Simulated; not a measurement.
## Several settings converged on C (P6_3/mmc, 4 atoms in the cell)

```
C
1.0
    1.23369    -2.13681     0.00000
    1.23369     2.13681     0.00000
    0.00000     0.00000     6.73013
C
4
Direct
  0.00000   0.00000   0.25000
  0.00000   0.00000   0.75000
  0.33333   0.66667   0.25000
  0.66667   0.33333   0.75000
```

Base method: PBEsol, default PAW files made with PBE (plane waves).

Base settings: basis.ecutwfc = 420 eV; kpoints.mp_grid.grid = 15 15 5; hamiltonian.xc = pbesol; hamiltonian.pseudopotentials = {kind: paw} (the program's default PAW files); scf.occupations.method = gaussian; scf.occupations.width = 0.1 eV.

The count of work is k-points × plane waves × bands × iterations; it is no time. Core times come from one kind of shared machine, to one figure; runs under 30 s give none.

**The force threshold of a relaxation**

On C (P3m1, 4 atoms in the cell): one atom moved by 0.15 angstrom.

In this ladder: relax = atoms.

The mesh stays at the base's, so the ladder's end is converged at best in this setting alone.

Only quantities that move along the ladder and can be compared are tabulated.

| relax.f_tol | largest force left (eV/Å) | relaxation steps |
|---|---|---|
| 0.2 eV/Å | 0.0103 | 3 |
| 0.1 eV/Å | 0.0093 | 3 |
| 0.05 eV/Å | 0.0087 | 4 |
| 0.03 eV/Å | 0.0083 | 4 |
| 0.02 eV/Å | 0.0081 | 4 |
| 0.01 eV/Å | 0.0004 | 7 |
| 0.005 eV/Å | 0.0012 | 5 |
| 0.002 eV/Å | 0.0002 | 6 |
| 0.001 eV/Å | 0.0003 | 6 |

Coarsest relax.f_tol that holds the largest force left within 0.005 eV/Å of the last step, with all finer ones: 0.01 eV/Å; the step before is off by 0.0078 eV/Å.

**The size of a vacancy's supercell**

On C (P6_3/mmc, 8 atoms in the cell), and larger cells.

Steps: 2 x 1 x 1 supercell, one C atom taken out, nothing relaxed; then the same in 2 x 2 x 1, 2 x 2 x 2, 3 x 3 x 2 and 3 x 3 x 3 supercells, with the mesh thinned in proportion. No starting magnetic moments were set, though a bare vacancy in graphite can carry one.

Only quantities that move along the ladder and can be compared are tabulated.

```tsv
atoms	unrelaxed vacancy energy (eV)	count of work / last	core time / last (rough)
8	7.114	0.085	–
16	7.512	0.066	–
32	7.503	0.18	0.1
72	8.252	0.45	0.3
108	8.251	1.0	1
```

Smallest size that holds the unrelaxed vacancy energy within 0.1 eV of the last step, with all finer ones: 72, at 0.45 of the last step's count of work and about 0.3 of the last step's time; the step before is off by 0.75 eV. This doesn't show convergence in the plane: the last two cells are both 3 x 3 there and differ only in their number of layers, as do the two 2 x 2 cells. The jump comes where the in-plane size changes, so wider cells may still shift the energy.

On the base run: the starting cell has typed, rounded lattice constants, without a prior relaxation at this level. Its lattice was rescaled by up to half a per cent.

Keys are those of the program.
